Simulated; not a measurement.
**GaSe, pressure series**

Base system: GaSe in the beta-GaS type structure (space group P6_3/mmc, No. 194; a = 3.7536 Å, c = 16.1179 Å; layered, stacked along the Cartesian z axis).

Cell and atoms are relaxed at each pressure.

The values are results of r2SCAN+rVV10/PAW, scalar-relativistic without spin-orbit coupling, not measurements.

Candidates:
(a) pressure 4.5 GPa
(b) pressure 30 GPa
(c) pressure 15 GPa
(d) pressure −1 GPa

Before the change:

| Quantity | Value |
|---|---|
| Band gap | 1.47 eV |

### Question
Order them by band gap, highest first.

### Answer
(d) pressure −1 GPa (1.60 eV), (a) pressure 4.5 GPa (1.09 eV), (c) pressure 15 GPa (0.41 eV), (b) pressure 30 GPa (zero)

The mesh was chosen for an insulator and is coarse for the gapless case. Load acts through the strain it causes; cell and atoms are relaxed under it. Stability against distortions was not tested. No other phases were tried under pressure. The final runs are not spin-polarised. The zero or small gap of GaSe under pressure 30 GPa can change with the level of theory.
